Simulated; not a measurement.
Relaxation of the outer planes of the (111) surface of fcc Ni, ferromagnetic in its 1x1 cell, outermost plane spacing 2.03 Å in the ideal cut.

The numbers are results of PBE (plane waves to 420 eV, PAW), not measurements.

Slab: 7 atoms, 12.2 Å thick at the start; k 17x17x1, smearing 0.1 eV, dipole-corrected; all atoms relaxed; held to the start's symmetry, so lower structures may exist; spin-polarised, no spin-orbit, no U.

```json
[
 {"plane": "1", "atoms": "Ni", "bulk spacing to the next (Å)": "2.032", "relaxed spacing (Å)": "___", "change (%)": "___", "rumpling (Å)": "0.00"},
 {"plane": "2", "atoms": "Ni", "bulk spacing to the next (Å)": "2.032", "relaxed spacing (Å)": "2.032", "change (%)": "0.0", "rumpling (Å)": "0.00"}
]
```

Question: Fill in the missing entries.

Answer: 
- 1, relaxed spacing (Å): 2.005
- 1, change (%): -1.3
